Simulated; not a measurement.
```
CELL_PARAMETERS angstrom
     12.31038    -0.00006     0.00002
     -0.00006    12.30782    -0.00021
      0.00002    -0.00021    12.30785
ATOMIC_POSITIONS crystal
  Ga 0.49342 0.99186 0.00731
  Ga 0.74779 0.24993 0.99978
  Ga 0.74888 0.99917 0.25043
  Ga 0.00014 0.99933 0.99866
  Ga 0.25123 0.25078 0.00005
  Ga 0.49371 0.50576 0.99285
  Ga 0.74875 0.75089 0.99983
  Ga 0.25750 0.99209 0.24340
  Ga 0.49982 0.25099 0.24914
  Ga 0.74781 0.49985 0.24999
  Ga 0.50621 0.00520 0.50716
  Ga 0.74241 0.24443 0.50644
  Ga 0.74153 0.00553 0.74465
  Ga 0.00218 0.50087 0.00116
  Ga 0.26198 0.74982 0.00049
  Ga 0.00116 0.24975 0.25102
  Ga 0.25653 0.50696 0.25629
  Ga 0.48840 0.75085 0.25050
  Ga 0.00173 0.99894 0.49877
  Ga 0.25046 0.25021 0.50001
  Ga 0.49336 0.50741 0.49258
  Ga 0.74775 0.75026 0.50016
  Ga 0.25026 0.99888 0.74911
  Ga 0.50604 0.24398 0.74367
  Ga 0.74880 0.49990 0.74886
  Ga 0.00123 0.74985 0.24905
  Ga 0.00027 0.49902 0.50125
  Ga 0.25749 0.74463 0.49354
  Ga 0.00072 0.25120 0.75024
  Ga 0.25765 0.50671 0.75716
  Ga 0.49353 0.74386 0.75667
  Ga 0.00126 0.75110 0.74967
  Sb 0.62252 0.12276 0.12499
  Sb 0.87488 0.37485 0.12504
  Sb 0.87297 0.12494 0.37696
  Sb 0.12742 0.12280 0.12491
  Sb 0.37512 0.37908 0.12501
  Sb 0.61949 0.62676 0.12463
  Sb 0.87492 0.87502 0.12494
  Sb 0.37703 0.12292 0.37498
  Sb 0.62250 0.37517 0.37695
  Sb 0.87479 0.62505 0.37516
  As 0.62436 0.12492 0.62513
  Sb 0.87290 0.37313 0.62498
  Sb 0.87280 0.12510 0.87304
  Sb 0.13069 0.62676 0.12531
  As 0.37517 0.87052 0.12512
  Sb 0.12739 0.37712 0.37499
  As 0.37520 0.62747 0.37282
  Sb 0.62103 0.87521 0.37531
  Sb 0.12523 0.12499 0.62499
  Sb 0.37705 0.37718 0.62484
  Sb 0.62061 0.62519 0.62501
  Sb 0.87290 0.87692 0.62494
  Sb 0.37708 0.12268 0.87512
  Sb 0.62265 0.37514 0.87300
  Sb 0.87510 0.62507 0.87484
  Sb 0.12914 0.87287 0.37300
  Sb 0.12936 0.62521 0.62497
  Sb 0.37708 0.87296 0.62509
  Sb 0.12754 0.37713 0.87502
  As 0.37521 0.62718 0.87722
  Sb 0.62086 0.87477 0.87511
  Sb 0.12904 0.87312 0.87671
```

The mixing enthalpy is taken against the end members in the zinc blende type, relaxed in the same cell and mesh.

Computed with PBE (plane waves to 420 eV, PAW). No spin–orbit coupling; with elements this heavy it can move edges by tenths of an eV. Its k-point mesh 2×2×2 shifted by 0.5, 0.5, 0.5, Fermi–Dirac width 0.01 eV.

**Question.** Give the composition and order of this alloy cell, and its volume, bond lengths, mixing enthalpy and gap.

**Answer.** A 64-atom cell of Ga(As,Sb) started in the zinc blende structure, site fractions As 0.125, Sb 0.875, short-range order -0.05 among the nearest mixed sites of the first mixed sublattice (0 is random, a negative value favours unlike neighbours), space group P1 at the end.
- volume per atom = 29.14 Å³
- Ga–Sb bonds (within 1.22 times the sum of covalent radii) = 2.684 Å on average, from 2.663 to 2.717 (112)
- As–Ga bonds (within 1.22 times the sum of covalent radii) = 2.538 Å on average, from 2.527 to 2.554 (16)
- mixing enthalpy per site of the mixed sublattice = 18 meV
- departure of the mean lattice parameter from Vegard's line = under 0.15 %, inside the noise of the relaxations
- PBE gap over the mesh and listed points off it = closed or nearly so
